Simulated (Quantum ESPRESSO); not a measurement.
**Quantum ESPRESSO run on ZrPb (Pm-3m, 2 atoms in the cell): self-consistent single point**

Method of the run: PBE, SSSP 1.1.2 efficiency (PBE) pseudopotentials (plane waves; Quantum ESPRESSO 7.5).

Input:

```fortran
&control
   calculation = 'scf'
   prefix = 'ZrPb'
   outdir = './tmp/'
   pseudo_dir = './'
   tprnfor = .true.
   tstress = .true.
/
&system
   ibrav = 0
   nat = 2
   ntyp = 2
   ecutwfc = 55
   ecutrho = 440
   occupations = 'smearing'
   smearing = 'methfessel-paxton'
   degauss = 0.0099958
/
&electrons
   conv_thr = 1.0d-10
   mixing_beta = 0.4
/
ATOMIC_SPECIES
Pb   207.2000  Pb.pbe-dn-kjpaw_psl.0.2.2.UPF
Zr    91.2240  Zr_pbe_v1.uspp.F.UPF
CELL_PARAMETERS bohr
   7.2276411780     0.0000000000     0.0000000000
   0.0000000000     7.2276411780     0.0000000000
   0.0000000000     0.0000000000     7.2276411780
ATOMIC_POSITIONS crystal
Pb    0.0000000000    0.0000000000    0.0000000000
Zr    0.5000000000    0.5000000000    0.5000000000
K_POINTS automatic
9 9 9  0 0 0
```

Output, abridged:

```
     file Pb.pbe-dn-kjpaw_psl.0.2.2.UPF: wavefunction(s)  6S renormalized
     Message from routine setup:
     using ibrav=0 with symmetry is DISCOURAGED, use correct ibrav instead
     G-vector sticks info
     --------------------
     sticks:   dense  smooth     PW     G-vecs:    dense   smooth      PW
     Sum        1829     917    277                58893    20815    3407

     bravais-lattice index     =            0
     lattice parameter (alat)  =       7.2276  a.u.
     unit-cell volume          =     377.5633 (a.u.)^3
     number of atoms/cell      =            2
     number of atomic types    =            2
     number of electrons       =        26.00
     number of Kohn-Sham states=           17
     kinetic-energy cutoff     =      55.0000  Ry
     charge density cutoff     =     440.0000  Ry
     scf convergence threshold =      1.0E-10
     mixing beta               =       0.4000
     number of iterations used =            8  plain     mixing
     Exchange-correlation= SLA  PW   PBE  PBE
                           (   1   4   3   4   0   0   0)

     crystal axes: (cart. coord. in units of alat)
               a(1) = (   1.000000   0.000000   0.000000 )
               a(2) = (   0.000000   1.000000   0.000000 )
               a(3) = (   0.000000   0.000000   1.000000 )

     reciprocal axes: (cart. coord. in units 2 pi/alat)
               b(1) = (  1.000000  0.000000  0.000000 )
               b(2) = (  0.000000  1.000000  0.000000 )
               b(3) = (  0.000000  0.000000  1.000000 )

     ./Pb.pbe-dn-kjpaw_psl.0.2.2.UPF
     Pseudo is Projector augmented-wave + core cor, Zval = 14.0
     Shape of augmentation charge: PSQ
     Using radial grid of 1281 points,  6 beta functions with:
     Q(r) pseudized with 0 coefficients

     ./Zr_pbe_v1.uspp.F.UPF
     Pseudo is Ultrasoft + core correction, Zval = 12.0
     Using radial grid of  887 points,  6 beta functions with:
     Q(r) pseudized with  6 coefficients,  rinner =    1.200   1.200   1.200
                                                       1.200   1.200

     atomic species   valence    mass     pseudopotential
     Pb               14.00   207.20000     Pb( 1.00)
     Zr               12.00    91.22400     Zr( 1.00)

     48 Sym. Ops., with inversion, found

   Cartesian axes

     site n.     atom                  positions (alat units)
         1        Pb     tau(   1) = (   0.0000000   0.0000000   0.0000000  )
         2        Zr     tau(   2) = (   0.5000000   0.5000000   0.5000000  )

     number of k points=    35  Methfessel-Paxton smearing, width (Ry)=  0.0100
                       cart. coord. in units 2pi/alat
        k(    1) = (   0.0000000   0.0000000   0.0000000), wk =   0.0027435
        k(    2) = (   0.0000000   0.0000000   0.1111111), wk =   0.0164609
        k(    3) = (   0.0000000   0.0000000   0.2222222), wk =   0.0164609
   [... 32 lines left out ...]

     Dense  grid:    58893 G-vectors     FFT dimensions: (  50,  50,  50)

     Smooth grid:    20815 G-vectors     FFT dimensions: (  36,  36,  36)

     Initial potential from superposition of free atoms

     starting charge      25.9955, renormalised to      26.0000

     negative rho (up, down):  6.189E-02 0.000E+00

     Self-consistent Calculation

     iteration #  1     ecut=    55.00 Ry     beta= 0.40
     Davidson diagonalization with overlap
     ethr =  1.00E-02,  avg # of iterations =  2.0

     Threshold (ethr) on eigenvalues was too large:
     Diagonalizing with lowered threshold

     Davidson diagonalization with overlap
     ethr =  6.67E-05,  avg # of iterations =  6.1

     negative rho (up, down):  6.187E-02 0.000E+00

     total energy              =    -969.68406875 Ry
     estimated scf accuracy    <       0.02629618 Ry

     iteration #  2     ecut=    55.00 Ry     beta= 0.40
     Davidson diagonalization with overlap
     ethr =  1.01E-04,  avg # of iterations =  2.0

     negative rho (up, down):  6.197E-02 0.000E+00

     total energy              =    -969.68580394 Ry
     estimated scf accuracy    <       0.00357272 Ry

     iteration #  3     ecut=    55.00 Ry     beta= 0.40
     Davidson diagonalization with overlap
     ethr =  1.37E-05,  avg # of iterations =  4.3

     negative rho (up, down):  6.199E-02 0.000E+00

     total energy              =    -969.68746851 Ry
     estimated scf accuracy    <       0.00155461 Ry

   [... 33 blocks of this kind left out ...]

     iteration # 37     ecut=    55.00 Ry     beta= 0.40
     Davidson diagonalization with overlap
     ethr =  4.77E-13,  avg # of iterations =  4.0

     negative rho (up, down):  6.194E-02 0.000E+00

     total energy              =    -969.68766353 Ry
     estimated scf accuracy    <          1.0E-10 Ry

     iteration # 38     ecut=    55.00 Ry     beta= 0.40
     Davidson diagonalization with overlap
     ethr =  3.91E-13,  avg # of iterations =  2.0

     negative rho (up, down):  6.194E-02 0.000E+00

     End of self-consistent calculation

          k = 0.0000 0.0000 0.0000 (  2553 PWs)   bands (ev):

   -37.7535 -15.6961 -15.6961 -15.6961  -4.6889  -4.6889  -4.5958  -4.5958
    -4.5958   1.7945  11.0478  11.0478  13.7205  13.7205  13.7514  13.7609
    13.7609

          k = 0.0000 0.0000 0.1111 (  2581 PWs)   bands (ev):

   -37.7530 -15.7070 -15.6954 -15.6954  -4.6877  -4.6745  -4.5991  -4.5991
    -4.5951   1.9163  10.7855  11.0776  12.9210  12.9267  12.9267  13.7608
    14.6911

   [... 33 blocks of this kind left out ...]

     the Fermi energy is    11.8377 ev

!    total energy              =    -969.68766353 Ry
     estimated scf accuracy    <          1.0E-11 Ry
     smearing contrib. (-TS)   =      -0.00009617 Ry
     internal energy E=F+TS    =    -969.68756737 Ry

     The total energy is F=E-TS. E is the sum of the following terms:
     one-electron contribution =     -49.32790554 Ry
     hartree contribution      =      40.85076357 Ry
     xc contribution           =     -62.01719652 Ry
     ewald contribution        =    -170.75164615 Ry
     one-center paw contrib.   =    -728.44158272 Ry

     convergence has been achieved in  38 iterations

     negative rho (up, down):  6.194E-02 0.000E+00

     Forces acting on atoms (cartesian axes, Ry/au):

     atom    1 type  1   force =     0.00000000    0.00000000    0.00000000
     atom    2 type  2   force =     0.00000000    0.00000000    0.00000000

     Total force =     0.000000     Total SCF correction =     0.000000

     negative rho (up, down):  6.194E-02 0.000E+00
          total   stress  (Ry/bohr**3)                   (kbar)     P=      -87.92
  -0.00059765   0.00000000   0.00000000          -87.92        0.00        0.00
   0.00000000  -0.00059765   0.00000000            0.00      -87.92        0.00
   0.00000000   0.00000000  -0.00059765            0.00        0.00      -87.92

   JOB DONE.
```

The run converged in 38 iterations.

The starting cell was generated: these elements placed on a structure prototype, without a prior relaxation; it need not be a known phase or ordering of this composition. With a pressure of about -9 GPa the cell is away from its equilibrium volume at this level.

Cost on one core of a shared machine: roughly 3 min.
